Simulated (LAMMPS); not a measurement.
MD of Al (fcc) with 75 % of Al sites Co at zero pressure over temperature, 4000 atoms; each row names its start.

Computed with classical MD, pair style eam/alloy, file CoAl.eam.alloy (LAMMPS).

| T (K), start | state | volume | enthalpy | first peak of g(r), Al-Co | coordination number of Al by Co | D(Al) | D(Co) | viscosity |
|---|---|---|---|---|---|---|---|---|
| 300, crystal | crystal; no diffusion seen in 30 ps | 11.5005 ± 0.0001 Å³/atom | -4.3888 ± 0.0001 eV/atom | 2.50 Å, height 6.8 | 9.0 (counted to 3.06 Å) | - | - | - |
| 1090, crystal | crystal; no diffusion seen in 30 ps | 11.8979 ± 0.0004 Å³/atom | -4.1619 ± 0.0002 eV/atom | 2.50 Å, height 4.0 | 9.2 (counted to 3.14 Å) | - | - | - |
| 1480, melt | liquid | 12.601 ± 0.003 Å³/atom | -3.9356 ± 0.0006 eV/atom | 2.45 Å, height 3.3 | 10.7 (counted to 3.42 Å) | (2.2 ± 0.1) × 10^-5 cm²/s | (2.34 ± 0.05) × 10^-5 cm²/s | - |
| 1790, melt | liquid | 13.017 ± 0.002 Å³/atom | -3.8130 ± 0.0006 eV/atom | 2.45 Å, height 2.9 | 10.8 (counted to 3.50 Å) | (4.59 ± 0.09) × 10^-5 cm²/s | (5.1 ± 0.1) × 10^-5 cm²/s | 4.5 ± 0.6 mPa s |
| 2180, melt | liquid | 13.584 ± 0.001 Å³/atom | -3.6645 ± 0.0001 eV/atom | 2.44 Å, height 2.6 | 10.1 (counted to 3.46 Å) | (9.27 ± 0.07) × 10^-5 cm²/s | (9.2 ± 0.2) × 10^-5 cm²/s | 2.4 ± 0.2 mPa s |

Caution (rows 300, crystal; 1090, crystal): the random arrangement on this lattice is imposed, and need not be a phase that exists in equilibrium.

Caution (rows 1090, crystal; 1480, melt; 1790, melt; 2180, melt): a run this short can hold a crystal over, or a liquid under, the potential's own melting point, which these runs don't give.

States go by the mean squared displacement: a species diffuses where it passes 1.5 Å², still rises and gives D over 1e-6 cm²/s; a crystal has left its structure where atoms lie 0.35 Å off their sites on average or a cubic box changes its shape by 3 %, or the axial ratios of another lie 8 % off the starting cell's, which the potential's own relaxation can also do.

Errors of D are the spread over four groups of atoms in one short run; a floor of about 5 %, a picked value, is safer.

Uncertainties are statistical and leave out the potential's own error. The potential was made for the ordered B2 compound CoAl, so the Co-rich fcc solution and the liquid lie outside its intended use.
